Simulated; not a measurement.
This input is the reference run, AlZnInO$_{4}$ (space group R3m, No. 160; a hypothetical phase, not in the database extracts checked), computed with an electronic-structure code, PBEsol, PAW, cutoff 420 eV, spin-orbit coupling left out:

Input:
```yaml
crystal:
  lattice:
    - [1.6281410485, 0.9400076726, 8.5388707329]
    - [-1.6281410485, 0.9400076726, 8.5388707329]
    - [0, -1.8800153453, 8.5388707329]
  atoms:
    - { symbol: In, position: [0.995715778, 0.995715778, 0.995715778] }
    - { symbol: Al, position: [0.2127957644, 0.2127957644, 0.2127957644] }
    - { symbol: Zn, position: [0.7816272849, 0.7816272849, 0.7816272849] }
    - { symbol: O, position: [0.1391528183, 0.1391528183, 0.1391528183] }
    - { symbol: O, position: [0.879492239, 0.879492239, 0.879492239] }
    - { symbol: O, position: [0.2861729182, 0.2861729182, 0.2861729182] }
    - { symbol: O, position: [0.7050431971, 0.7050431971, 0.7050431971] }
basis: { ecutwfc: 420, ecutrho_ratio: 4, xc_grid: 2, fft_grid_basis: typed }
kpoints: { mp_grid: { grid: [12, 12, 12] } }
hamiltonian:
  xc: pbesol
  dispersion: none
  pseudopotentials: { kind: paw }
scf: { occupations: { method: fermi_dirac, width: 0.05 }, convergence: { dr2_threshold: 0.0000000007 } }
output: { forces: true, stress: true }
```

Q: Write the input for this change: strain tensor (xx, yy, zz, yz, xz, xy) = (0.0112, 0.0182, 0.0111, -0.01145, 0.0066, 0.01995); the atoms relax in the strained cell.

A: 
Input:
```yaml
crystal:
  lattice:
    - [1.7214859282, 0.8918271563, 8.6336348411]
    - [-1.5712665283, 0.8268643284, 8.6121433793]
    - [0.0188502407, -2.0120016945, 8.6551783737]
  atoms:
    - { symbol: In, position: [0.995715778, 0.995715778, 0.995715778] }
    - { symbol: Al, position: [0.2127957644, 0.2127957644, 0.2127957644] }
    - { symbol: Zn, position: [0.7816272849, 0.7816272849, 0.7816272849] }
    - { symbol: O, position: [0.1391528183, 0.1391528183, 0.1391528183] }
    - { symbol: O, position: [0.879492239, 0.879492239, 0.879492239] }
    - { symbol: O, position: [0.2861729182, 0.2861729182, 0.2861729182] }
    - { symbol: O, position: [0.7050431971, 0.7050431971, 0.7050431971] }
basis: { ecutwfc: 420, ecutrho_ratio: 4, xc_grid: 2, fft_grid_basis: typed }
kpoints: { mp_grid: { grid: [12, 12, 12] } }
hamiltonian:
  xc: pbesol
  dispersion: none
  pseudopotentials: { kind: paw }
scf: { occupations: { method: fermi_dirac, width: 0.05 }, convergence: { dr2_threshold: 0.0000000007 } }
relax: { f_tol: 0.005, max_steps: 50 }
output: { forces: true, stress: true }
checkpoint: { write: state.ck, write_every: 1000 }
```
This is the input that was run.

No phonon test of stability was made.
